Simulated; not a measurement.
## CdGa2Se4 under a change: isotropic strain +3.00 %

The reference is CdGa₂Se₄ (space group I-4, No. 82; a = 5.868 Å, c = 10.979 Å).

Modification: every lattice vector is stretched by 3.00 %; the atoms relax in the strained cell.

The values are results of PBE, without spin-orbit coupling, not measurements. Settings: 8×8×8 k-points, 0.05 eV Fermi–Dirac smearing.

- Volume per atom = 29.51 Å³ (base 27.00 Å³)
- Space group = I-4 (No. 82) (base I-4 (No. 82))
- Shortest interatomic distance = 2.483 Å (base 2.455 Å)
- Energy relative to the base (free energy F) = +20 meV/atom
- Band gap = 1.15 eV (an upper bound: an edge found on the path is not a true extremum; the changed cell) (base 1.34 eV)
- Largest internal atomic displacement = 0.101 Å

Stability against distortions was not tested.
